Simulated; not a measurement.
Base system: ZnS in the zinc blende structure (space group F-43m, No. 216; a = 5.4435 Å). Axes: x, y, z lie along the cube axes.

Calculations: PBE (plane waves to 420 eV, PAW, without spin-orbit coupling), earlier PAW set.

Modification: a pure shear with ε_xy = ε_yx = 0.0180; the atoms relax in the strained cell.

Problem. Predict the stress tensor and what it implies for the stiffness.

Solution. Stress of the strained cell less that of the base (GPa, compression positive):
```
   0.03   -1.66    0.00
  -1.66    0.03    0.00
   0.00    0.00    0.00
```

Then −Δσ/γ with γ = 2ε = 0.0360 gives secant stiffness values (nonlinear terms included at this strain): C66 ≈ 46 GPa.

No phonon test of stability was made.

The program is a first-principles code.
